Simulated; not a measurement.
GaN-ML on WSe2 (WSe2 trigonal-prismatic (1H); facing Ga atop Se, held by symmetry; GaN-ML a predicted or substrate-bound sheet, here free; layers strained to one cell), space group P3m1.

```
CELL_PARAMETERS angstrom
      3.28548     0.00000     0.00000
     -1.64274     2.84531     0.00000
      0.00000     0.00000    24.71000
ATOMIC_POSITIONS crystal
  Se 0.66667 0.33333 0.36722
  W  0.33333 0.66667 0.43539
  Se 0.66667 0.33333 0.50343
  Ga 0.66667 0.33333 0.63060
  N  0.33333 0.66667 0.63155
```

Computed with PBE+D3(BJ) (plane waves to 420 eV, PAW). No spin–orbit coupling; with elements this heavy it can move edges by tenths of an eV. Its k-point mesh 12×12×1, Fermi–Dirac width 0.01 eV. A dipole correction is on.

Question: List the levels next to the gap at Γ of this cell's own (folded) zone, from the top of the valence band (the table ends after a fixed count of bands, which can cut a degenerate set).

Answer: 
```tsv
band	E − E_v (eV)
v4	-1.181
v3	-0.412
v2	-0.412
v1	-0.334
c1	2.208
c2	2.977
c3	2.977
c4	3.132
```
